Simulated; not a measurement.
Base system: WSe$_{2}$ in the 2H-MoS2 type structure (space group P6_3/mmc, No. 194; a = 3.279 Å, c = 12.786 Å; layered, stacked along the Cartesian z axis).

(Cell as relaxed with PBE-D3(BJ).)

Levels (PAW, earlier PAW set): PBE-D3(BJ) (420 eV, scalar-relativistic without spin-orbit coupling); r2SCAN+rVV10 (500 eV, no spin-orbit coupling).

Each level relaxes its own structure.

| base | PBE-D3(BJ) | r2SCAN+rVV10 |
|---|---|---|
| volume per atom | 19.84 Å³ | 20.66 Å³ |
| lattice parameter a | 3.279 Å | 3.300 Å |
| band gap | 0.87 eV | 1.12 eV |

The change: full substitution Se → Mo, then cell and atoms are relaxed.

```
quantity             PBE-D3(BJ)  r2SCAN+rVV10
-------------------  ----------  ------------
lattice parameter a     2.742 Å       2.739 Å
c/a ratio                 5.309         5.386
band gap                   zero          zero
```

PBE-D3(BJ)'s lattice parameter a lies 0.0037 Å above r2SCAN+rVV10's (0.1 %); PBE-D3(BJ)'s c/a ratio lies 0.0779 below r2SCAN+rVV10's; the two agree on the band gap. Neither level is exact; r2SCAN+rVV10 is the comparison here, not a measurement.

Spin-orbit coupling, missing from the scalar runs, can matter with W. Stability against distortions was not tested. As relaxed here, Mo2W is a hypothetical phase, not in the database extracts checked. All final runs are without spin polarisation. Mo2W changed shape or symmetry markedly on relaxing and may have left the parent's structure type.
